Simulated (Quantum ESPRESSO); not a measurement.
Input and output of a zone-centre phonon calculation for MoH (P6_3/mmc, 4 atoms in the cell) (Quantum ESPRESSO).

Level of theory: LDA (PW92), PseudoDojo standard norm-conserving (LDA) pseudopotentials (plane waves; Quantum ESPRESSO).

```
CELL_PARAMETERS angstrom
      2.91433     0.00000     0.00000
     -1.45717     2.52389     0.00000
      0.00000     0.00000     5.11408
ATOMIC_POSITIONS crystal
  H  0.33333 0.66667 0.25000
  H  0.66667 0.33333 0.75000
  Mo 0.00000 0.00000 0.00000
  Mo 0.00000 0.00000 0.50000
```

Reference input (self-consistent single point, DFT, LDA (PW92), plane waves, PseudoDojo standard norm-conserving (LDA) pseudopotentials): ecutwfc = 80 Ry; occupations = smearing; smearing = fermi-dirac; degauss = 0.0073499 Ry; potentials = {H: H.upf, Mo: Mo.upf}; K_POINTS = automatic 8 8 4 0 0 0; conv_thr = 1e-10 Ry; mixing_beta = 0.3. This run's input differs from it in these lines:

```diff
@@ -14,3 +14,3 @@
     ntyp = 2
-    ecutwfc = 80
+    ecutwfc = 40
     occupations = 'smearing'
```

Step 2 (ph.x):

```fortran
phonons at the zone centre
&INPUTPH
    prefix = 'run'
    outdir = './out'
    tr2_ph = 1.0d-14
    fildyn = 'dyn.G'
/
0.0 0.0 0.0
```

Step 3 (dynmat.x):

```fortran
&INPUT
    fildyn = 'dyn.G'
    asr = 'crystal'
/
```

Log, with long lists cut:

Output of step 1:

```
     Self-consistent Calculation

     iteration #  1     ecut=    40.00 Ry     beta= 0.30

     Threshold (ethr) on eigenvalues was too large:
     Diagonalizing with lowered threshold

     total energy              =    -283.35028209 Ry
     estimated scf accuracy    <       0.29021866 Ry

     iteration #  2     ecut=    40.00 Ry     beta= 0.30

     total energy              =    -283.33853278 Ry
     estimated scf accuracy    <       0.05692303 Ry

     iteration #  3     ecut=    40.00 Ry     beta= 0.30

     total energy              =    -283.35447918 Ry
     estimated scf accuracy    <       0.00426388 Ry

   [... 8 blocks of this kind left out ...]

     iteration # 12     ecut=    40.00 Ry     beta= 0.30

     total energy              =    -283.35514301 Ry
     estimated scf accuracy    <          4.7E-10 Ry

     iteration # 13     ecut=    40.00 Ry     beta= 0.30
     End of self-consistent calculation

     the Fermi energy is    18.3018 ev

!    total energy              =    -283.35514301 Ry
     estimated scf accuracy    <          3.4E-12 Ry
     smearing contrib. (-TS)   =      -0.00765178 Ry
     internal energy E=F+TS    =    -283.34749123 Ry

     convergence has been achieved in  13 iterations

     Forces acting on atoms (cartesian axes, Ry/au):

     atom    1 type  1   force =     0.00000000    0.00000000   -0.00000000
   [... zero for the other atoms too ...]

     Total force =     0.000000     Total SCF correction =     0.000000

          total   stress  (Ry/bohr**3)                   (kbar)     P=     -702.68
  -0.00484251   0.00000000   0.00000000         -712.36        0.00        0.00
   0.00000000  -0.00484251   0.00000000            0.00     -712.36        0.00
   0.00000000   0.00000000  -0.00464514            0.00        0.00     -683.32

   JOB DONE.
```

Output of step 2:

```
     Reading xml data from directory:

     ./out/run.save/

     G-vector sticks info
     --------------------
     sticks:   dense  smooth     PW     G-vecs:    dense   smooth      PW
     Sum         337     337    109                 8715     8715    1569

     Reading collected, re-writing distributed wavefunctions in ./out/

     Number and degeneracy of irreps per q-point
       N         xq(1)         xq(2)         xq(3)   N irreps
       1   0.000000000   0.000000000   0.000000000       8
        1   2   1   1   1   2   2   2

     Calculation of q =    0.0000000   0.0000000   0.0000000

Possibly too few bands at point    6   0.00000   0.14434  -0.28493

Possibly too few bands at point   18   0.12500   0.21651  -0.28493

     phonons at the zone centre

   [... lines left out ...]
     There are    8 irreducible representations

     Representation     1      1 modes -  To be done

     Representation     2      2 modes -  To be done

     Representation     3      1 modes -  To be done

     Representation     4      1 modes -  To be done

     Representation     5      1 modes -  To be done

     Representation     6      2 modes -  To be done

     Representation     7      2 modes -  To be done

     Representation     8      2 modes -  To be done

     Alpha used in Ewald sum =   1.5000
     Representation #   1 mode #   1

     Self-consistent Calculation

      iter #   1   av.it.:   4.8
      thresh= 1.000E-02 alpha_mix =  0.700 |ddv_scf|^2 =  7.509E-05

      iter #   2   av.it.:  10.4
      thresh= 8.665E-04 alpha_mix =  0.700 |ddv_scf|^2 =  4.807E-03

   [... 12 blocks of this kind left out ...]

      iter #  15   av.it.:   8.1
      thresh= 1.037E-07 alpha_mix =  0.700 |ddv_scf|^2 =  4.506E-19
     End of self-consistent calculation

     Convergence has been achieved

     Representation #   2 modes #   2   3

     Self-consistent Calculation

      iter #   1   av.it.:   3.8
      thresh= 1.000E-02 alpha_mix =  0.700 |ddv_scf|^2 =  2.826E-08

      iter #   2   av.it.:  11.1
      thresh= 1.681E-05 alpha_mix =  0.700 |ddv_scf|^2 =  6.959E-10

   [... 2 blocks of this kind left out ...]

      iter #   5   av.it.:  11.7
      thresh= 4.435E-08 alpha_mix =  0.700 |ddv_scf|^2 =  9.320E-15

     End of self-consistent calculation

     Convergence has been achieved

   [... 5 blocks of this kind left out ...]

     Representation #   8 modes #  11  12

     Self-consistent Calculation

      iter #   1   av.it.:   7.1
      thresh= 1.000E-02 alpha_mix =  0.700 |ddv_scf|^2 =  6.250E-06

      iter #   2   av.it.:  10.7
   [... lines left out ...]

     Mode symmetry, D_6h(6/mmm) point group:

     freq (   1-   2) =       -129.1  [cm-1]   --> E_2u
     freq (   3-   4) =         -1.6  [cm-1]   --> E_1u            I
     freq (   5-   5) =          8.6  [cm-1]   --> A_2u            I
     freq (   6-   6) =        278.2  [cm-1]   --> B_2u
     freq (   7-   7) =        555.2  [cm-1]   --> A_2u            I
     freq (   8-   8) =        649.4  [cm-1]   --> B_1g
     freq (   9-  10) =        658.2  [cm-1]   --> E_1u            I
     freq (  11-  12) =        760.1  [cm-1]   --> E_2g            R
   JOB DONE.
```

Output of step 3:

```
     diagonalizing the dynamical matrix ...

 q =      0.00000000     0.00000000     0.00000000
 **************************************************************************
     freq (    1) =      -3.871491 [THz] =    -129.139027 [cm-1]
 ( -0.000000   0.000000    -0.000000   0.000000     0.000000   0.000000   )
 (  0.000000   0.000000    -0.000000   0.000000    -0.000000   0.000000   )
 ( -0.079157   0.000000     0.702662   0.000000     0.000000   0.000000   )
 (  0.079157   0.000000    -0.702662   0.000000     0.000000   0.000000   )
     freq (    2) =      -3.871491 [THz] =    -129.139027 [cm-1]
 (  0.000000   0.000000     0.000000   0.000000     0.000000   0.000000   )
 (  0.000000   0.000000     0.000000   0.000000    -0.000000   0.000000   )
   [... lines left out ...]
 (  0.000000   0.000000    -0.000000   0.000000    -0.000000   0.000000   )
     freq (   12) =      22.786763 [THz] =     760.084583 [cm-1]
 ( -0.654245   0.000000    -0.268261   0.000000    -0.000000   0.000000   )
 (  0.654245   0.000000     0.268261   0.000000     0.000000   0.000000   )
 (  0.000000   0.000000    -0.000000   0.000000     0.000000   0.000000   )
 (  0.000000   0.000000     0.000000   0.000000    -0.000000   0.000000   )
 **************************************************************************
```

The run converged in 13 iterations. 

Summary of the result:
Free energy E − TS: -3855.2431 eV
Fermi level (on the code's own zero): 18.30 eV
Pressure: -70.27 GPa (mostly an artefact of the low cutoff: the same cell at 80 Ry gives -8.08 GPa)
Zone-centre frequencies (cm⁻¹; negative means imaginary): -129, -129, 0, 0, 0, 278, 554, 649, 658, 658, 760, 760

The starting cell comes from a database of computed structures (which also holds hypothetical and non-ambient phases and stackings), without a prior relaxation at this level. Its lattice was rescaled by up to half a per cent. Spin polarisation is off. The imaginary pair means that this structure is not a minimum at these settings. At 40 Ry the basis is far from converged, so the frequencies need a check at a higher cutoff.
